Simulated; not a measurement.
Base system: TiSe2 in the CdI2 type structure (space group P-3m1, No. 164; a = 3.480 Å, c = 5.872 Å; layered, stacked along the Cartesian z axis; relaxed with 0.1 eV smearing).

(Cell as relaxed with PBE-D3(BJ).)

Levels (PAW): PBE-D3(BJ) (420 eV, without spin-orbit coupling); r2SCAN+rVV10 (500 eV, no spin-orbit coupling).

Each level relaxes its own structure.

```json
[
 {"base": "volume per atom", "PBE-D3(BJ)": "20.53 Å³", "r2SCAN+rVV10": "21.98 Å³"},
 {"base": "lattice parameter a", "PBE-D3(BJ)": "3.480 Å", "r2SCAN+rVV10": "3.542 Å"},
 {"base": "band gap", "PBE-D3(BJ)": "zero", "r2SCAN+rVV10": "zero"}
]
```

Now apply this change: an isotropic linear strain of +5.81 %; the atoms relax in the strained cell.

```tsv
quantity	PBE-D3(BJ)	r2SCAN+rVV10
pressure (mean of the normal stresses, compression positive)	-5.1 GPa	[?]
largest internal atomic displacement	0.159 Å	[?]
band gap	zero	[?]
energy relative to the base (free energy F)	+72 meV/atom	[?]
```

Task: What does r2SCAN+rVV10 give?

Result: 
- pressure (mean of the normal stresses, compression positive), r2SCAN+rVV10: -5.0 GPa
- largest internal atomic displacement, r2SCAN+rVV10: 0.164 Å
- band gap, r2SCAN+rVV10: 0.28 eV
- energy relative to the base (free energy F), r2SCAN+rVV10: +73 meV/atom

PBE-D3(BJ)'s pressure lies 0.16 GPa below r2SCAN+rVV10's; PBE-D3(BJ)'s largest internal atomic displacement lies 0.005 Å below r2SCAN+rVV10's; they disagree on the band gap; PBE-D3(BJ)'s energy relative to the base lies 1.6 meV/atom below r2SCAN+rVV10's. Neither level is exact; r2SCAN+rVV10 is the comparison here, not a measurement.

No phonon test of stability was made. All final runs are without spin polarisation. A zero or small gap of TiSe2 can be the functional's error rather than a property of the material.
